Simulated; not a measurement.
## A computed series for Gd: element substitutions

Take Gd in the hcp (Mg type) structure (space group P6_3/mmc, No. 194; a = 3.639 Å, c = 5.909 Å; ferromagnetic) as the base.

Each row replaces one element on all its sites; cell and atoms are relaxed.

Method: r2SCAN (plane waves to 500 eV, PAW, no SOC), earlier PAW set.

```
change   c/a ratio  volume per atom
-------  ---------  ---------------
base         1.624         33.89 Å³
Gd → Mg      1.633         22.63 Å³
Gd → Eu      1.578         43.08 Å³
Gd → Yb      1.650         34.87 Å³
```

Other magnetic orders, which the real material may have, were not ruled out. The state of the 4f shell was not checked for lower solutions. Whether these cells are dynamically stable was not tested. As relaxed here, Eu is a hypothetical phase, not in the database extracts checked. Starting moments died away, wholly or in part, for Gd → Yb; another magnetic solution may exist. Spin-polarised in the final run: base and Eu; the other runs are not. This is not the structure that Yb has at room temperature and ambient pressure. The volumes of Eu and above all Yb are well below those measured for these divalent metals, so the small step from Gd to Yb is not that of the real metals.

The program is a quantum-chemistry and plane-wave code.
